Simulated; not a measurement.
A computed series for WC: response to strain

The parent structure is WC (space group P-6m2, No. 187; a = 2.913 Å, c = 2.835 Å; relaxed with 0.1 eV smearing). Axes: x lies along a and z along c of the hexagonal cell.

Strains are applied to the cell and any free atomic positions relax; under biaxial strain the out-of-plane vector relaxes too.

All numbers come from DFT with r2SCAN, PAW potentials and a 500 eV plane-wave cutoff, no spin-orbit coupling.

Candidates:
(a) biaxial strain +0.50 %, plane normal [001], relaxed out of plane
(b) biaxial strain +3.00 %, plane normal [001], relaxed out of plane
(c) biaxial strain +2.50 %, plane normal [001], relaxed out of plane

Order them by out-of-plane strain, highest first.

(a) biaxial strain +0.50 %, plane normal [001], relaxed out of plane (-0.17 %), (c) biaxial strain +2.50 %, plane normal [001], relaxed out of plane (-0.82 %), (b) biaxial strain +3.00 %, plane normal [001], relaxed out of plane (-0.97 %)

Stability against distortions was not tested. All final runs are without spin polarisation.
